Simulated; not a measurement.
PbSe under a change: biaxial strain +2.08 %, plane normal [111], relaxed out of plane

Take PbSe in the rock salt structure (space group Fm-3m, No. 225; a = 6.1016 Å) as the base. Axes: x, y, z lie along the cube axes.

It is then changed as follows: tensile biaxial strain of 2.08 % in the plane normal to [111], as in epitaxy on a mismatched substrate; the out-of-plane cell vector and the atoms relax.

Calculations: PBEsol, no SOC. Settings: 9×9×9 k-points, 0.05 eV Fermi–Dirac smearing.

- Volume per atom: 28.91 Å³ (base 28.39 Å³)
- Space group: R-3m (No. 166) (base Fm-3m (No. 225))
- Shortest interatomic distance: 3.071 Å (base 3.051 Å)
- Energy relative to the base (free energy F): +5.4 meV/atom
- Band gap: zero (base 0.17 eV)
- Out-of-plane strain: -2.28 % (rough)
- Mean in-plane stress (compression positive): -1.4 GPa (rough)

Final structure (turned so that z lies along the plane normal):

```
PbSe
1.0
    4.40422     0.00000     0.00000
    2.20211     3.81417     0.00000
    2.20211    -1.27139     3.44231
Pb Se
1 1
Direct
  0.00000   0.00000   0.00000
  0.00000   0.50000   0.50000
```

The mesh was chosen for an insulator and is coarse for the gapless case. Without a gap, meshes like the base's 9×9×9 leave anisotropic stresses uncertain by several tenths of a GPa, and small strain energies with them. With Pb present, leaving out spin-orbit coupling can change the band edges. No phonon test of stability was made. The final runs are not spin-polarised. A zero or small gap of PbSe can be the functional's error rather than a property of the material.
